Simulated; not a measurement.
Base system: TaS2 in the CdI2 type structure (space group P-3m1, No. 164; a = 3.329 Å, c = 5.785 Å; layered, stacked along the Cartesian z axis).

(Cell as relaxed with PBE-D3(BJ).)

Levels (PAW): PBE-D3(BJ) (420 eV, without spin-orbit coupling); r2SCAN+rVV10 (500 eV, no spin-orbit coupling).

Each level relaxes its own structure.

```csv
base,PBE-D3(BJ),r2SCAN+rVV10
volume per atom,18.51 Å³,19.48 Å³
lattice parameter a,3.329 Å,3.366 Å
band gap,zero,zero
```

The change: the layers are restacked (two layers a cell, second turned by 180° and shifted by a/√3 one way, start P6_3mc; a/√3 is a third of the long diagonal of a hexagonal layer's cell, and shifts in brackets are in units of the in-plane vectors) and relaxed.

```json
[
 {"quantity": "energy relative to the base (σ→0) (to 0.01 eV)", "PBE-D3(BJ)": "+0.01 eV/atom", "r2SCAN+rVV10": "0.00 eV/atom"},
 {"quantity": "shortest interatomic distance", "PBE-D3(BJ)": "2.466 Å", "r2SCAN+rVV10": "2.467 Å"}
]
```

The two differ in detail. Neither level is exact; r2SCAN+rVV10 is the comparison here, not a measurement.

No phonon test of stability was made. These small cells can't hold the charge-density wave that TaS2 forms in this structure type, so the zero gap is that of the undistorted metal, not of the low-temperature phase. The final runs are not spin-polarised. An odd electron count without spin: TaS2.
